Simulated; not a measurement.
```xyz
16
Lattice="-0.0003 4.6802 4.6802 4.6802 -0.0003 4.6802 4.6799 4.6799 0.0000" Properties=species:S:1:pos:R:3 pbc="T T T"
Hf     0.0000     0.0000     0.0000
Zr     2.3400     2.3400     0.0000
Hf     2.3401    -0.0001     2.3401
Zr     4.6801     2.3398     2.3401
Hf    -0.0001     2.3401     2.3401
Zr     2.3398     4.6801     2.3401
Zr     2.3400     2.3400     4.6802
Hf     4.6799     4.6799     4.6802
C      2.3298     2.3298     2.3401
C      4.6899     4.6899     2.3401
C      4.6801     2.3398     4.6903
C      7.0200     4.6798     4.6702
C      2.3398     4.6801     4.6903
C      4.6798     7.0200     4.6702
C      4.6700     4.6700     7.0204
C      7.0301     7.0301     7.0204
```

The mixing enthalpy is taken against the end members in the rock salt type, relaxed in the same cell and mesh.

All values below come from PBE (plane waves to 420 eV, PAW). Scalar-relativistic, without spin–orbit coupling. Its k-point mesh 5×5×5, Fermi–Dirac width 0.05 eV.

Question: Give the composition and order of this alloy cell, and its volume, bond lengths and mixing enthalpy.

Answer: A 16-atom cell of (Zr,Hf)C started in the rock salt structure, site fractions Zr 0.500, Hf 0.500, short-range order -0.17 in the first shell of the mixed sites (0 is random, a negative value favours unlike neighbours), space group Imma at the end, an ordered arrangement that its symmetry holds.
The volume per atom is 12.81 Å³, the C–Hf bonds comes out as 2.335 Å on average, from 2.330 to 2.340 (24) and the C–Zr bonds is 2.345 Å on average, from 2.340 to 2.350 (24). The mixing enthalpy per site of the mixed sublattice comes out as 4 meV and the departure of the mean lattice parameter from Vegard's line is under 0.15 %, inside the noise of the relaxations.
